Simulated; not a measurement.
**Worked sum: formation energy of the neutral V_C in ZrC (rock salt, Fm-3m)**

This concerns the formation energy of the neutral V_C in ZrC (rock salt, Fm-3m). Reaction: 8 ZrC (rock salt) → cell A + C (graphite).

A: a supercell of 16 sites of ZrC (rock salt, Fm-3m) with one empty C site amid 6 Zr; spin state with PBE: run without spin.

The program with PAW potentials; structures come from PBE+D3(BJ) relaxations, nuclei static, no net charge. The program runs with its PAW set soft_1. Other levels take these structures. The lattices are those relaxed with PBE+D3(BJ), so at other levels the solids can be strained, which adds to the spread. Space groups of crystals are read within 0.01 Å. The cell is small for its defects, so this is an ordered compound on the host's lattice rather than an isolated defect. The value holds for the reservoirs listed; other chemical potentials shift it. Cell A has symmetry Fm-3m within 0.02 Å and got no random move, so less symmetric positions, which may lie lower, weren't tried.

Total energies of the cells in eV, at zero smearing width. They compare only within one column; the weights balance every element.

```json
[
 {"cell": "A: ZrC:V_C", "atoms": "15", "weight": "+1", "PBE+D3(BJ)": "-35245.97399", "LDA": "-34334.16348"},
 {"cell": "C (graphite)", "atoms": "4", "weight": "+1/4", "PBE+D3(BJ)": "-1004.33948", "LDA": "-971.92984"},
 {"cell": "ZrC (rock salt)", "atoms": "16", "weight": "−1", "PBE+D3(BJ)": "-35498.59231", "LDA": "-34578.65971"}
]
```

PBE+D3(BJ): (-35245.97399) + 1/4 × (-1004.33948) − (-35498.59231) = 1.533 eV.

LDA: (-34334.16348) + 1/4 × (-971.92984) − (-34578.65971) = 1.514 eV.

What follows from the PBE+D3(BJ) value: The value above is the C-rich limit, with C (graphite) as reservoir. The host forms with -0.92 eV/atom at this level, so before it gives way to its other element Δμ(C) can go down to -0.92 × 2 = -1.84 eV (other compounds may narrow the range). The defect releases 1 C, so at the C-poor end the sum gives 1.53 + 1 × (-1.84) = -0.31 eV. The negative sign means that the stoichiometric host would lose carbon to form such vacancies before Δμ(C) gets that low, so it isn't stable over this whole range.

With the reservoirs of the reaction as written, and without entropy terms or charged states, and if isolated vacancies cost as much as those in this small cell, which wasn't tested, the share of sites that hold the defect in equilibrium would be exp(−1.53 eV/k_BT) = 1.9×10^-8 at 1000 K.
